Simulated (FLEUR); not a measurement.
Input and output of a self-consistent single point for CaSe (Fm-3m, 2 atoms in the cell) (FLEUR).

Computed with PBE, all-electron FLAPW (FLEUR), scalar-relativistic valence.

The change in words: lattice scaled by 0.98. Reference geometry:
```
CELL_PARAMETERS angstrom
      0.00000     2.96000     2.96000
      2.96000     0.00000     2.96000
      2.96000     2.96000     0.00000
ATOMIC_POSITIONS crystal
  Ca 0.00000 0.00000 0.00000
  Se 0.50000 0.50000 0.50000
```

Reference input (self-consistent single point, DFT, PBE, all-electron FLAPW (FLEUR), scalar-relativistic valence): Kmax = 3.9 1/bohr; GmaxXC = 11.7 1/bohr; xcFunctional = pbe; jspins = 1; l_soc = F; mode = hist; fermiSmearingEnergy = 0.00073499 Htr; mesh (inpgen div1-3) = 5 5 5; inpgen gamma flag = false; Gmax = 11.7 1/bohr; numbands = 0; maxIterBroyd = 40. This run's input differs from it in these lines:

```diff
@@ -3,5 +3,5 @@
 &input film=f /
--0.0000000000 5.5935893289 5.5935893289
-5.5935893289 -0.0000000000 5.5935893289
-5.5935893289 5.5935893289 -0.0000000000
+0.0000000000 5.4817175423 5.4817175423
+5.4817175423 0.0000000000 5.4817175423
+5.4817175423 5.4817175423 0.0000000000
 1.0
@@ -43,5 +43,5 @@
          <bravaisMatrix>
-            <row-1>    0.0000000000000000     5.5935893289000003     5.5935893289000003</row-1>
-            <row-2>    5.5935893289000003     0.0000000000000000     5.5935893289000003</row-2>
-            <row-3>    5.5935893289000003     5.5935893289000003     0.0000000000000000</row-3>
+            <row-1>    0.0000000000000000     5.4817175423000002     5.4817175423000002</row-1>
+            <row-2>    5.4817175423000002     0.0000000000000000     5.4817175423000002</row-2>
+            <row-3>    5.4817175423000002     5.4817175423000002     0.0000000000000000</row-3>
          </bravaisMatrix>
```

Output (repeated stretches shortened):

```
 Iteration:     1   Distance:       4.59151099 me/bohr^3
 Iteration:     2   Distance:       4.26011778 me/bohr^3
 Iteration:     3   Distance:       2.00785042 me/bohr^3
 Iteration:     4   Distance:       0.84629619 me/bohr^3
 Iteration:     5   Distance:       0.77909190 me/bohr^3
   [... 6 lines left out ...]
 Iteration:    12   Distance:       0.00068941 me/bohr^3
 Iteration:    13   Distance:       0.00008035 me/bohr^3
 Iteration:    14   Distance:       0.00005109 me/bohr^3
 Iteration:    15   Distance:       0.00000784 me/bohr^3
 Run finished successfully
 Stop message:
   Structural relaxation: Done

[file out, last iteration]
             iter=     16
[...]
          total density-effective poten   -4.9746622462E+03
          total charge density-energy d   -1.2432632166E+02
 Updated energy parameters for spin:           1
[...]
 fermi energy and band-weighting factors:

[...]
FERMIE:
          first approx. to ef    (T=0)  :   0.185464 htr   (energy of the highest occ. eigenvalue)
          number of occ. states  (T=0)  :        130
          first approx. to seigv (T=0)  : -20.733397 htr
          sum of weights of occ. states :  13.000000
          sum of semicore charge        :   0.000000 e
FERHIS:  Fermi-Energy by histogram:
          bandgap                     :   0.102430 htr
   [... lines left out ...]
          charge neutrality (T=0)     :   0.000000    (zero if the highest occ. eigenvalue is "entirely" occupied)
 Direct bandgap for spin            1 :   0.13695520396937039       Htr
 ---->    free energy=                     -3110.7790844750 htr
   [... lines left out ...]
      extrapolation for T->0
 ---->    total electron energy=           -3110.7790844750 htr
 ***** TOTAL FORCES ON ATOMS *****
 TOTAL FORCE FOR ATOM TYPE=  1  X=  0.000   Y=  0.000   Z=  0.000
                       FX_TOT= 0.000000 FY_TOT= 0.000000 FZ_TOT= 0.000000
 TOTAL FORCE FOR ATOM TYPE=  2  X=  5.482   Y=  5.482   Z=  5.482
                       FX_TOT= 0.000000 FY_TOT= 0.000000 FZ_TOT= 0.000000
 Structural relaxation: Done
```

The run converged in 15 iterations. FLEUR gives forces in its relaxation mode, with a further iteration, so its stop message speaks of a relaxation. 

The starting cell has typed, rounded lattice constants, without a prior relaxation at this level. For this run, on top of that: lattice scaled by 0.98. Values depend on the basis (sphere radii, cutoffs, local orbitals), which need not be converged.

These are the values that this program gave, and no reference: the default basis lacks the next d shell. Both band gaps in the output are taken over the points of the 5 × 5 × 5 mesh only. This odd mesh misses X, where the conduction band has its minimum, so the printed bandgap is well above PBE's indirect gap from Γ to X.

Cost on one core of a shared machine: roughly 30 s.
